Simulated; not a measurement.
**bcc W: the defect W interstitial started as a split pair with W**

These are PBE, PAW (plane waves to 420 eV) values and carry that method's errors. Details: 54-site cell; 4×4×4 shifted k-points; start: split with W along <110>; no spin–orbit coupling; not converged in cell size; the relaxation kept the symmetry of the starting site; relaxed from one start, so a lower configuration may exist.

Neighbours after relaxation, in Å: of the emptied site: W 1.12, W 1.12, W 2.73, W 2.73, W 2.73, W 2.73; of the W atom: W 2.23, W 2.37, W 2.37, W 2.62, W 2.62; of the W atom: W 2.23, W 2.37, W 2.37, W 2.62, W 2.62.

Formation energies E_f are those of the neutral cell. Chemical conditions: host crystal and elements as references (Δμ(W) = 0.00 eV; only phases computed here count, gases as isolated molecules at 0 K). Reference phases: W: bcc W.

The name describes the start; the neighbours show where the added atom ended.

| charge | moment (μB) | point group | largest move off a lattice site (Å) | E_f, host crystal and elements as references (eV) |
|---|---|---|---|---|
| 0 | not spin-polarised | D2h | 0.41 | 10.76 |

Point groups are those of the whole cell at tolerances of 0.03 and 0.1 Å ("near" where only the looser one holds); none is given for unsettled states.
